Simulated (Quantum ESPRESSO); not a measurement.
Output of a Quantum ESPRESSO run (abridged):

```
     G-vector sticks info
     --------------------
     sticks:   dense  smooth     PW     G-vecs:    dense   smooth      PW
     Sum         805     397    127                15065     5209     965

     bravais-lattice index     =            2
     lattice parameter (alat)  =       8.5358  a.u.
     unit-cell volume          =     155.4788 (a.u.)^3
     number of atoms/cell      =            2
     number of atomic types    =            2
     number of electrons       =        17.00
     number of Kohn-Sham states=           13
     kinetic-energy cutoff     =      40.0000  Ry
     charge density cutoff     =     320.0000  Ry
     scf convergence threshold =      1.0E-10
     mixing beta               =       0.5000
     number of iterations used =            8  plain     mixing
     Exchange-correlation= SLA  PZ   NOGX NOGC
                           (   1   1   0   0   0   0   0)

     crystal axes: (cart. coord. in units of alat)
               a(1) = (  -0.500000   0.000000   0.500000 )
               a(2) = (   0.000000   0.500000   0.500000 )
               a(3) = (  -0.500000   0.500000   0.000000 )

     reciprocal axes: (cart. coord. in units 2 pi/alat)
               b(1) = ( -1.000000 -1.000000  1.000000 )
               b(2) = (  1.000000  1.000000  1.000000 )
               b(3) = ( -1.000000  1.000000 -1.000000 )

     ./ta_lda_v1.uspp.F.UPF
     Pseudo is Ultrasoft + core correction, Zval = 13.0
     Using radial grid of  921 points,  7 beta functions with:
     Q(r) pseudized with  6 coefficients,  rinner =    1.300   1.300   1.300
                                                       1.300   1.300   1.300
                                                       1.300

     ./c_lda_v1.2.uspp.F.UPF
     Pseudo is Ultrasoft + core correction, Zval =  4.0
     Using radial grid of  721 points,  4 beta functions with:
     Q(r) pseudized with  8 coefficients,  rinner =    1.100   1.100   1.100

     atomic species   valence    mass     pseudopotential
     Ta               13.00   180.94790     Ta( 1.00)
     C                 4.00    12.01100     C ( 1.00)

     48 Sym. Ops., with inversion, found

   Cartesian axes

     site n.     atom                  positions (alat units)
         1        Ta     tau(   1) = (   0.0000000   0.0000000   0.0000000  )
         2        C      tau(   2) = (  -0.5000000   0.5000000   0.5000000  )

     number of k points=    47  Fermi-Dirac smearing, width (Ry)=  0.0073
                       cart. coord. in units 2pi/alat
        k(    1) = (   0.0000000   0.0000000   0.0000000), wk =   0.0020000
        k(    2) = (  -0.1000000   0.1000000  -0.1000000), wk =   0.0160000
        k(    3) = (  -0.2000000   0.2000000  -0.2000000), wk =   0.0160000
   [... 44 lines left out ...]

     Dense  grid:    15065 G-vectors     FFT dimensions: (  36,  36,  36)

     Smooth grid:     5209 G-vectors     FFT dimensions: (  25,  25,  25)

     Initial potential from superposition of free atoms

     starting charge      16.9991, renormalised to      17.0000

     negative rho (up, down):  9.247E-02 0.000E+00

     Self-consistent Calculation

     iteration #  1     ecut=    40.00 Ry     beta= 0.50
     Davidson diagonalization with overlap
     ethr =  1.00E-02,  avg # of iterations =  2.2

     negative rho (up, down):  9.447E-02 0.000E+00

     total energy              =    -153.32534078 Ry
     estimated scf accuracy    <       0.57880220 Ry

     iteration #  2     ecut=    40.00 Ry     beta= 0.50
     Davidson diagonalization with overlap
     ethr =  3.40E-03,  avg # of iterations =  2.1

     negative rho (up, down):  9.564E-02 0.000E+00

     total energy              =    -153.49796063 Ry
     estimated scf accuracy    <       0.24907898 Ry

     iteration #  3     ecut=    40.00 Ry     beta= 0.50
     Davidson diagonalization with overlap
     ethr =  1.47E-03,  avg # of iterations =  2.0

     negative rho (up, down):  9.733E-02 0.000E+00

     total energy              =    -153.54080223 Ry
     estimated scf accuracy    <       0.00214978 Ry

   [... 6 blocks of this kind left out ...]

     iteration # 10     ecut=    40.00 Ry     beta= 0.50
     Davidson diagonalization with overlap
     ethr =  1.91E-11,  avg # of iterations =  2.0

     negative rho (up, down):  9.752E-02 0.000E+00

     total energy              =    -153.54122782 Ry
     estimated scf accuracy    <          1.3E-09 Ry

     iteration # 11     ecut=    40.00 Ry     beta= 0.50
     Davidson diagonalization with overlap
     ethr =  7.59E-12,  avg # of iterations =  1.9

     negative rho (up, down):  9.752E-02 0.000E+00

     End of self-consistent calculation

          k = 0.0000 0.0000 0.0000 (   645 PWs)   bands (ev):

   -50.0740 -16.3180 -16.3180 -16.3180   4.4297  17.4973  17.4973  17.4973
    18.3476  18.3476  18.3476  19.3725  19.3725

          k =-0.1000 0.1000-0.1000 (   655 PWs)   bands (ev):

   -50.0704 -16.3806 -16.3246 -16.3246   4.6946  16.3581  16.7853  16.7853
    18.0171  18.0171  18.9292  20.9413  20.9413

   [... 45 blocks of this kind left out ...]

     the Fermi energy is    18.7488 ev

!    total energy              =    -153.54122782 Ry
     estimated scf accuracy    <          6.1E-11 Ry
     smearing contrib. (-TS)   =      -0.00116749 Ry
     internal energy E=F+TS    =    -153.54006032 Ry

     The total energy is F=E-TS. E is the sum of the following terms:
     one-electron contribution =      -9.69490336 Ry
     hartree contribution      =      14.45235711 Ry
     xc contribution           =     -45.65045891 Ry
     ewald contribution        =    -112.64705515 Ry

     convergence has been achieved in  11 iterations

     negative rho (up, down):  9.752E-02 0.000E+00

     Forces acting on atoms (cartesian axes, Ry/au):

     atom    1 type  1   force =     0.00000000    0.00000000    0.00000000
     atom    2 type  2   force =    -0.00000000   -0.00000000   -0.00000000

     Total force =     0.000000     Total SCF correction =     0.000000

     negative rho (up, down):  9.752E-02 0.000E+00
          total   stress  (Ry/bohr**3)                   (kbar)     P=     -229.68
  -0.00156134  -0.00000000  -0.00000000         -229.68       -0.00       -0.00
  -0.00000000  -0.00156134  -0.00000000           -0.00     -229.68       -0.00
  -0.00000000  -0.00000000  -0.00156134           -0.00       -0.00     -229.68

   JOB DONE.
```

**Question.** Write an input that gives this output.

**Answer.** Other spellings and defaults could give the same log, and not every line can be read from it. The input that was run (DFT, LDA (PZ), plane waves, GBRV 1.5 ultrasoft (LDA) pseudopotentials):

```fortran
&CONTROL
  calculation = 'scf'
  prefix = 'run'
  outdir = './tmp'
  pseudo_dir = './'
  tprnfor = .true.
  tstress = .true.
/
&SYSTEM
  ibrav = 2
  celldm(1) = 8.5357908597
  nat = 2
  ntyp = 2
  ecutwfc = 40
  ecutrho = 320
  occupations = 'smearing'
  smearing = 'fd'
  degauss = 0.0073499
/
&ELECTRONS
  conv_thr = 1.0d-10
  mixing_beta = 0.5
/
ATOMIC_SPECIES
Ta   180.9479  ta_lda_v1.uspp.F.UPF
C     12.0110  c_lda_v1.2.uspp.F.UPF
ATOMIC_POSITIONS {crystal}
Ta    0.0000000000    0.0000000000    0.0000000000
C     0.5000000000    0.5000000000    0.5000000000
K_POINTS {automatic}
10 10 10  0 0 0
```

The starting cell comes from a database of computed structures (which also holds hypothetical and non-ambient phases and stackings), without a prior relaxation at this level. Its lattice was rescaled by a random factor within 2.5 % of one. Spin polarisation is off. With a pressure of about -23 GPa the cell is away from its equilibrium volume at this level.
